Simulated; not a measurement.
```yaml
crystal:
  lattice:
    - [6.51832, 0.00000, 0.00000]
    - [-3.25916, 5.64503, 0.00000]
    - [0.00000, 0.00000, 32.22100]
  atoms:
    - { symbol: F, position: [0.00000, 0.00000, 0.27283] }
    - { symbol: F, position: [0.33333, 0.66667, 0.27283] }
    - { symbol: F, position: [0.66667, 0.33333, 0.27283] }
    - { symbol: Ca, position: [0.33334, 0.33334, 0.29987] }
    - { symbol: Ca, position: [0.66666, 0.00000, 0.29987] }
    - { symbol: Ca, position: [0.00000, 0.66666, 0.29987] }
    - { symbol: F, position: [0.33329, 0.00001, 0.32596] }
    - { symbol: F, position: [0.66671, 0.66671, 0.32596] }
    - { symbol: F, position: [0.99999, 0.33329, 0.32596] }
    - { symbol: F, position: [0.33337, 0.33337, 0.37470] }
    - { symbol: F, position: [0.66663, 0.00000, 0.37470] }
    - { symbol: F, position: [0.00000, 0.66663, 0.37470] }
    - { symbol: Ca, position: [0.33326, 0.00002, 0.40073] }
    - { symbol: Ca, position: [0.66677, 0.66674, 0.40073] }
    - { symbol: Ca, position: [0.99998, 0.33323, 0.40073] }
    - { symbol: F, position: [0.00000, 0.00000, 0.42675] }
    - { symbol: F, position: [0.33333, 0.66667, 0.42671] }
    - { symbol: F, position: [0.66667, 0.33333, 0.42671] }
    - { symbol: F, position: [0.33403, 0.00004, 0.47537] }
    - { symbol: F, position: [0.66601, 0.66597, 0.47537] }
    - { symbol: F, position: [0.99996, 0.33399, 0.47537] }
    - { symbol: Ca, position: [0.00000, 0.00000, 0.50157] }
    - { symbol: Ca, position: [0.33333, 0.66667, 0.50127] }
    - { symbol: Ca, position: [0.66667, 0.33333, 0.50131] }
    - { symbol: F, position: [0.33177, 0.33185, 0.52763] }
    - { symbol: F, position: [0.66815, 0.99993, 0.52763] }
    - { symbol: F, position: [0.00007, 0.66823, 0.52763] }
    - { symbol: Se, position: [0.50169, 0.50144, 0.61904] }
    - { symbol: Se, position: [0.49856, 0.00026, 0.61904] }
    - { symbol: Se, position: [0.99974, 0.49831, 0.61904] }
    - { symbol: Se, position: [0.00000, 0.00000, 0.61881] }
    - { symbol: Mo, position: [0.33333, 0.66667, 0.67120] }
    - { symbol: Mo, position: [0.33317, 0.16738, 0.67114] }
    - { symbol: Mo, position: [0.83421, 0.66683, 0.67114] }
    - { symbol: Mo, position: [0.83262, 0.16579, 0.67114] }
    - { symbol: Se, position: [0.50071, 0.50063, 0.72340] }
    - { symbol: Se, position: [0.49937, 0.00008, 0.72340] }
    - { symbol: Se, position: [0.99992, 0.49929, 0.72340] }
    - { symbol: Se, position: [0.00000, 0.00000, 0.72337] }
```

Computed with PBE+D3(BJ) (plane waves to 420 eV, PAW). Scalar-relativistic, without spin–orbit coupling; the runs are not spin-polarised; PBE gaps are too small against experiment. Its k-point mesh 5×5×1, Fermi–Dirac width 0.01 eV. A dipole correction is on.

Question: Name the layers and their stacking, and give its binding, gap and band alignment.

Answer: MoSe2 (2×2) on CaF2(111)-slab (√3×√3), started at parallel, shifted by (1/3,2/3), twisted by 30.0° (MoSe2 trigonal-prismatic (1H); layers strained to one cell).
The step of the vacuum level across the stack (top less bottom) is -0.06 eV and the in-plane strain of MoSe2 against the same sheet relaxed alone is -0.7 %. The interaction energy of the frozen layers is -20.5 meV/Å² and the interaction energy without the D3 term at this geometry is +3.0 meV/Å². The PBE gap over the mesh and listed points off it is 1.56 eV, the valence and conduction edges under the vacuum level of the lower face is 5.31 and 3.75 eV and the valence and conduction offsets, upper less lower, from the shift of the potential inside the sheets is +3.11 and -2.25 eV. The pair of offsets from the separate layers' vacuum levels is +2.99 and -2.37 eV and the alignment comes out as type I (straddling).
